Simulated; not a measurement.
F interstitial in TiAl (P4/mmm). Method: PBE, PAW (plane waves to 420 eV).

The input as run:

Input:
```yaml
crystal:
  lattice:
    - [8.47381737, 0.0, 0.0]
    - [0.0, 8.47381737, 0.0]
    - [0.0, 0.0, 8.1388226]
  atoms:
    - { symbol: Ti, position: [0.1666666667, 0.1666666667, 0.25] }
    - { symbol: Al, position: [0.0, 0.0, 0.0] }
    - { symbol: Ti, position: [0.1666666667, 0.1666666667, 0.75] }
    - { symbol: Al, position: [0.0, 0.0, 0.5] }
    - { symbol: Ti, position: [0.1666666667, 0.5, 0.25] }
    - { symbol: Al, position: [0.0, 0.3333333333, 0.0] }
    - { symbol: Ti, position: [0.1666666667, 0.5, 0.75] }
    - { symbol: Al, position: [0.0, 0.3333333333, 0.5] }
    - { symbol: Ti, position: [0.1666666667, 0.8333333333, 0.25] }
    - { symbol: Al, position: [0.0, 0.6666666667, 0.0] }
    - { symbol: Ti, position: [0.1666666667, 0.8333333333, 0.75] }
    - { symbol: Al, position: [0.0, 0.6666666667, 0.5] }
    - { symbol: Ti, position: [0.5, 0.1666666667, 0.25] }
    - { symbol: Al, position: [0.3333333333, 0.0, 0.0] }
    - { symbol: Ti, position: [0.5, 0.1666666667, 0.75] }
    - { symbol: Al, position: [0.3333333333, 0.0, 0.5] }
    - { symbol: Ti, position: [0.5, 0.5, 0.25] }
    - { symbol: Al, position: [0.3333333333, 0.3333333333, 0.0] }
    - { symbol: Ti, position: [0.5, 0.5, 0.75] }
    - { symbol: Al, position: [0.3333333333, 0.3333333333, 0.5] }
    - { symbol: Ti, position: [0.5, 0.8333333333, 0.25] }
    - { symbol: Al, position: [0.3333333333, 0.6666666667, 0.0] }
    - { symbol: Ti, position: [0.5, 0.8333333333, 0.75] }
    - { symbol: Al, position: [0.3333333333, 0.6666666667, 0.5] }
    - { symbol: Ti, position: [0.8333333333, 0.1666666667, 0.25] }
    - { symbol: Al, position: [0.6666666667, 0.0, 0.0] }
    - { symbol: Ti, position: [0.8333333333, 0.1666666667, 0.75] }
    - { symbol: Al, position: [0.6666666667, 0.0, 0.5] }
    - { symbol: Ti, position: [0.8333333333, 0.5, 0.25] }
    - { symbol: Al, position: [0.6666666667, 0.3333333333, 0.0] }
    - { symbol: Ti, position: [0.8333333333, 0.5, 0.75] }
    - { symbol: Al, position: [0.6666666667, 0.3333333333, 0.5] }
    - { symbol: Ti, position: [0.8333333333, 0.8333333333, 0.25] }
    - { symbol: Al, position: [0.6666666667, 0.6666666667, 0.0] }
    - { symbol: Ti, position: [0.8333333333, 0.8333333333, 0.75] }
    - { symbol: Al, position: [0.6666666667, 0.6666666667, 0.5] }
    - { symbol: F, position: [0.175333, 0.166667, 0.0] }
  host:
    repeats: [3, 3, 2]
    atoms:
      - { symbol: Ti, position: [0.5, 0.5, 0.5] }
      - { symbol: Al, position: [0.0, 0.0, 0.0] }
basis:
  ecutwfc: 420
  ecutrho_ratio: 4
  xc_grid: 2
kpoints:
  mp_grid: { grid: [4, 4, 5], shift: [0.5, 0.5, 0.0] }
hamiltonian:
  xc: pbe
  dispersion: none
  pseudopotentials: { paw: { folder: ./paw }, kind: paw }
scf:
  n_extra_bands: 37
  occupations: { method: fermi_dirac, width: 0.05 }
relax:
  f_tol: 0.02
  max_steps: 90
checkpoint:
  write: qp0m0.run
  write_every: 1000
output:
  forces: true
```

Log, shortened and rounded:

```
WARN the atoms were moved onto the symmetric positions of the space group found under crystal.symmetry.tolerance 1.0e-5 (fractional …
Relaxation: its limit of steps is 90 (relax.max_steps)
WARN dft: RAYON_NUM_THREADS=4 ignored (pool sized by the plan → 4); use --threads N
Pseudopotentials: kind: paw
Pseudopotential: Ti, paw, valence charge 12
Pseudopotential: Al, paw, valence charge 3
Pseudopotential: F, paw, valence charge 7
Functional definition: PBE
Crystal: 37 atoms, lattice volume = 584.413 Å³
Basis set: ecut = 420 eV, 11443 PW (Γ), exchange–correlation on 120×120×120 points (8 copies of the dense FFT grid, shifted against one another)
Bands: 176, of which v1, the nominal top of the filled ones, is band 139 counted from 1 (138 counted from 0)
Symmetry: 4 space group operations
Space group: Pmm2 (ITA 25), of the structure as read, at distance tolerance 8.4e-5 Å
k-points: 12 of 80 (time reversal used)
Initial density: superposition of atomic densities (chi_scale 0.1, normalization cell, long waves kept (reshape's long-wave potential 0.92 eV rms))
Initial wavefunctions: pseudopotential atomic-orbital guess
Eigensolver: davidson
Functional: x = pbe(κ = 0.804, μ = 0.219515), c = pbe(β = 0.066725)
SCF iter   1: F=—  HF=-55571.472451 eV  |F-HF|=—  |Δ(HF+E_count)|=         —  Δρ=2.23e-1  dr2=9.09e2  ethr=3.10e-3  ⟨swp⟩=7.2  Hψ=8424  notcnv=0  defer=1
all-band conjugate gradients solve this SCF's bands
preconditioner: auto → Kerker (q_TF=auto, 2.409 Å⁻¹)
SCF iter   2: F=—  HF=-55503.120074 eV  |F-HF|=—  |Δ(HF+E_count)|=    6.84e1  Δρ=9.17e-2  dr2=8.22e1  ethr=3.10e-3  ⟨swp⟩=14.4  Hψ=18641  notcnv=0  defer=77
SCF iter   3: F=—  HF=-55493.838218 eV  |F-HF|=—  |Δ(HF+E_count)|=    9.28e0  Δρ=2.94e-2  dr2=2.81e1  ethr=3.10e-3  ⟨swp⟩=5.4  Hψ=5475  notcnv=0  defer=73
SCF iter   4: F=—  HF=-55490.267520 eV  |F-HF|=—  |Δ(HF+E_count)|=    3.57e0  Δρ=1.84e-2  dr2=4.31e0  ethr=3.10e-3  ⟨swp⟩=8.8  Hψ=4943  notcnv=0  defer=108
SCF iter   5: F=—  HF=-55489.462050 eV  |F-HF|=—  |Δ(HF+E_count)|=   8.05e-1  Δρ=7.31e-3  dr2=1.92e-1  ethr=1.56e-3  ⟨swp⟩=6.6  Hψ=4298  notcnv=0  defer=105
SCF iter   6: F=—  HF=-55489.420262 eV  |F-HF|=—  |Δ(HF+E_count)|=   4.18e-2  Δρ=1.43e-3  dr2=1.23e-2  ethr=6.93e-5  ⟨swp⟩=5.3  Hψ=3895  notcnv=0  defer=106
SCF iter   7: F=—  HF=-55489.418285 eV  |F-HF|=—  |Δ(HF+E_count)|=   1.98e-3  Δρ=5.77e-4  dr2=2.36e-3  ethr=4.43e-6  ⟨swp⟩=3.8  Hψ=3352  notcnv=0  defer=96
SCF iter   8: F=—  HF=-55489.417487 eV  |F-HF|=—  |Δ(HF+E_count)|=   7.98e-4  Δρ=1.53e-4  dr2=1.93e-4  ethr=8.52e-7  ⟨swp⟩=3.7  Hψ=3246  notcnv=0  defer=94
SCF iter   9: F=—  HF=-55489.417443 eV  |F-HF|=—  |Δ(HF+E_count)|=   4.36e-5  Δρ=6.73e-5  dr2=4.26e-5  ethr=6.95e-8  ⟨swp⟩=3.2  Hψ=3253  notcnv=0  defer=91
SCF iter  10: F=-55489.417433 eV  HF=-55489.417434 eV  |F-HF|=9.44e-7  |Δ(HF+E_count)|=   9.56e-6  Δρ=9.76e-6  dr2=1.08e-6  ethr=3.61e-9  ⟨swp⟩=6.0  Hψ=7014  notcnv=0
SCF 1 converged in 10 iterations: F = -55489.417433 eV  dr2 = 1.08e-6
relax step   1: F+E_penalty+E_count = -55489.41743279 eV  Δ(F+E_penalty+E_count) = +0.000e0 eV  max|allowed force component| = 1.821e0 eV/Å  Δτ_max = 0.0000 Å  (10 SCF iters, dr2 threshold 1.00e-5 eV, accepted)
relax step   2: F+E_penalty+E_count = -55490.11783210 eV  Δ(F+E_penalty+E_count) = -7.004e-1 eV  max|allowed force component| = 8.020e-1 eV/Å  Δτ_max = 0.0867 Å  (6 SCF iters, dr2 threshold 1.00e-4 eV, accepted)
relax step   3: F+E_penalty+E_count = -55490.32636913 eV  Δ(F+E_penalty+E_count) = -2.085e-1 eV  max|allowed force component| = 1.930e-1 eV/Å  Δτ_max = 0.1013 Å  (6 SCF iters, dr2 threshold 4.02e-5 eV, accepted)
relax step   4: F+E_penalty+E_count = -55490.38209144 eV  Δ(F+E_penalty+E_count) = -5.572e-2 eV  max|allowed force component| = 3.582e-1 eV/Å  Δτ_max = 0.1184 Å  (7 SCF iters, dr2 threshold 2.33e-6 eV, accepted)
relax step   5: F+E_penalty+E_count = -55490.44205480 eV  Δ(F+E_penalty+E_count) = -5.996e-2 eV  max|allowed force component| = 4.942e-1 eV/Å  Δτ_max = 0.1868 Å  (7 SCF iters, dr2 threshold 8.02e-6 eV, accepted)
relax step   6: F+E_penalty+E_count = -55490.50953928 eV  Δ(F+E_penalty+E_count) = -6.748e-2 eV  max|allowed force component| = 3.648e-1 eV/Å  Δτ_max = 0.1945 Å  (6 SCF iters, dr2 threshold 1.00e-4 eV, accepted)
relax step   7: F+E_penalty+E_count = -55490.56813571 eV  Δ(F+E_penalty+E_count) = -5.860e-2 eV  max|allowed force component| = 5.185e-2 eV/Å  Δτ_max = 0.2000 Å  (6 SCF iters, dr2 threshold 7.26e-5 eV, accepted)
relax step   8: F+E_penalty+E_count = -55490.56815891 eV  Δ(F+E_penalty+E_count) = -2.320e-5 eV  max|allowed force component| = 5.301e-2 eV/Å  Δτ_max = 0.0000 Å  (6 SCF iters, accepted)
relax step   9: F+E_penalty+E_count = -55490.57131610 eV  Δ(F+E_penalty+E_count) = -3.157e-3 eV  max|allowed force component| = 9.485e-2 eV/Å  Δτ_max = 0.0949 Å  (8 SCF iters, accepted)
relax step  10: F+E_penalty+E_count = -55490.57254354 eV  Δ(F+E_penalty+E_count) = -1.227e-3 eV  max|allowed force component| = 1.429e-2 eV/Å  Δτ_max = 0.0220 Å  (6 SCF iters, dr2 threshold 9.00e-6 eV, accepted)
relax step  11: F+E_penalty+E_count = -55490.57254368 eV  Δ(F+E_penalty+E_count) = -1.410e-7 eV  max|allowed force component| = 1.432e-2 eV/Å  Δτ_max = 0.0000 Å  (6 SCF iters, accepted)
NSCF: frozen V_eff on 12 k-points
the band table was solved once a step of the walk had ended and its energy, with any forces and stress, was formed, with the checks that follow a solve (8192 …
the relaxation is at rest under the 4 symmetry operations that the run kept from its start: a minimum is not shown …
SCF converged after 6 iterations
Free energy (F): -55490.572544 eV
Harris-Foulkes:  -55490.572544 eV  (|F-HF|=7.28e-12)
Internal energy: -55490.283460 eV  (E = F + TS)
E sigma→0 (E₀):  -55490.428002 eV
Entropy (-TS):   -0.289084 eV (-7.813 meV/atom)
Fermi energy:    11.107551 eV
--- Per-component energies (eV) ---
  E_band       = -2962.575098
  E_kinetic    = 5689.545982
  E_local      = -20930.470316  (includes V_loc(G=0)·N_el)
  E_nonlocal   = 1375.466879
  E_hartree    = 8715.629804
  E_xc         = -2857.910120
  E_vxc        = -3257.602988  (∫ρ·V_xc dr)
  E_paw        = -27421.692714  (= ΣΔE_a)
  E_vpaw       = -3270.773686  (= ΣTr[D̂ρ^β])
  E_aug_tail   = -0.000731  (compensation charges beyond the density's cutoff)
  E_ewald      = -20060.852245
  E_smearing   = -0.289084  (= −TS)
  E_closure    = 0.000000  (closes the sum)
  Σ components = -55490.572544   (vs F -55490.572544, Δ=0.00e0)
  [band-id]    e_kinetic+e_local+e_nonlocal+2·e_hartree+e_vxc+e_vpaw+e_augmentation_tail = -2962.575251   (vs E_band -2962.575098, Δ=-1.53e-4)
--- Forces (eV/Å), atoms counted from 1 ---
  atom   1  Ti    -0.00459573    -0.00000000     0.01080561
  atom   2  Al    -0.00164553     0.00268552     0.00000000
  atom   3  Ti    -0.00459573     0.00000000    -0.01080561
  atom   4  Al     0.00145093    -0.00113816     0.00000000
  atom   5  Ti     0.00187598    -0.00173088    -0.00153479
  atom   6  Al    -0.00164553    -0.00268552     0.00000000
  atom   7  Ti     0.00187598    -0.00173088     0.00153479
  atom   8  Al     0.00145093     0.00113816     0.00000000
  atom   9  Ti     0.00187598     0.00173088    -0.00153479
  atom  10  Al     0.00046742     0.00000000     0.00000000
  atom  11  Ti     0.00187598     0.00173088     0.00153479
  atom  12  Al    -0.00251226     0.00000000     0.00000000
  atom  13  Ti    -0.00038285     0.00000000    -0.00185343
  atom  14  Al     0.00753847    -0.01432204     0.00000000
  atom  15  Ti    -0.00038285     0.00000000     0.00185343
  atom  16  Al    -0.00071282     0.00256925     0.00000000
  atom  17  Ti    -0.00175246    -0.00258321    -0.00322925
  atom  18  Al     0.00753847     0.01432204     0.00000000
  atom  19  Ti    -0.00175246    -0.00258321     0.00322925
  atom  20  Al    -0.00071282    -0.00256925     0.00000000
  atom  21  Ti    -0.00175246     0.00258321    -0.00322925
  atom  22  Al     0.00179542     0.00000000     0.00000000
  atom  23  Ti    -0.00175246     0.00258321     0.00322925
  atom  24  Al    -0.00070858     0.00000000     0.00000000
  atom  25  Ti     0.00410434     0.00000000     0.00247575
  atom  26  Al    -0.00120938    -0.00039441     0.00000000
  atom  27  Ti     0.00410434     0.00000000    -0.00247575
  atom  28  Al     0.00043663    -0.00122552     0.00000000
  atom  29  Ti    -0.00100078     0.00065330     0.00159063
  atom  30  Al    -0.00120938     0.00039441     0.00000000
  atom  31  Ti    -0.00100078     0.00065330    -0.00159063
  atom  32  Al     0.00043663     0.00122552     0.00000000
  atom  33  Ti    -0.00100078    -0.00065330     0.00159063
  atom  34  Al    -0.00200460     0.00000000     0.00000000
  atom  35  Ti    -0.00100078    -0.00065330    -0.00159063
  atom  36  Al     0.00363389     0.00000000     0.00000000
  atom  37  F     -0.00713930     0.00000000     0.00000000
  max |Σ_I F_I| component: 8.91e-6 eV/Å
--- Band table (eV; the first three rows and the last of 12) ---
--- Relaxed structure (11 steps of the walk, 11 accepted, 0 SCFs on fresh bases) ---
  F+E_penalty+E_count = -55490.57254368 eV   max|allowed force component| = 1.432e-2 eV/Å
  atoms:
    - { symbol: Ti, position: [0.161891, 0.166667, 0.259154] }
    - { symbol: Al, position: [-0.009215, -0.006878, 5.76059e-21] }
    - { symbol: Ti, position: [0.161891, 0.166667, 0.740846] }
    - { symbol: Al, position: [-0.003699, -0.000265, 0.5] }
    - { symbol: Ti, position: [0.161192, 0.500446, 0.250870] }
    - { symbol: Al, position: [-0.009215, 0.340211, 5.76059e-21] }
    - { symbol: Ti, position: [0.161192, 0.500446, 0.749130] }
    - { symbol: Al, position: [-0.003699, 0.333599, 0.5] }
    - { symbol: Ti, position: [0.161192, 0.832887, 0.250870] }
    - { symbol: Al, position: [-0.006323, 0.666667, 5.76059e-21] }
    - { symbol: Ti, position: [0.161192, 0.832887, 0.749130] }
    - { symbol: Al, position: [-0.004088, 0.666667, 0.5] }
    - { symbol: Ti, position: [0.505664, 0.166667, 0.261125] }
    - { symbol: Al, position: [0.343571, -0.038669, 5.76059e-21] }
    - { symbol: Ti, position: [0.505664, 0.166667, 0.738875] }
    - { symbol: Al, position: [0.329494, 0.000996, 0.5] }
    - { symbol: Ti, position: [0.497392, 0.500655, 0.259680] }
    - { symbol: Al, position: [0.343571, 0.372002, 5.76059e-21] }
    - { symbol: Ti, position: [0.497392, 0.500655, 0.740320] }
    - { symbol: Al, position: [0.329494, 0.332337, 0.5] }
    - { symbol: Ti, position: [0.497392, 0.832678, 0.259680] }
    - { symbol: Al, position: [0.329468, 0.666667, 5.76059e-21] }
    - { symbol: Ti, position: [0.497392, 0.832678, 0.740320] }
    - { symbol: Al, position: [0.326437, 0.666667, 0.5] }
    - { symbol: Ti, position: [0.834595, 0.166667, 0.246908] }
    - { symbol: Al, position: [0.662206, -0.000218, 5.76059e-21] }
    - { symbol: Ti, position: [0.834595, 0.166667, 0.753092] }
    - { symbol: Al, position: [0.668468, 0.001145, 0.5] }
    - { symbol: Ti, position: [0.828286, 0.500715, 0.252258] }
    - { symbol: Al, position: [0.662206, 0.333552, 5.76059e-21] }
    - { symbol: Ti, position: [0.828286, 0.500715, 0.747742] }
    - { symbol: Al, position: [0.668468, 0.332189, 0.5] }
    - { symbol: Ti, position: [0.828286, 0.832618, 0.252258] }
    - { symbol: Al, position: [0.658835, 0.666667, 5.76059e-21] }
    - { symbol: Ti, position: [0.828286, 0.832618, 0.747742] }
    - { symbol: Al, position: [0.665709, 0.666667, 0.5] }
    - { symbol: F, position: [0.271868, 0.166667, 5.76059e-21] }
```
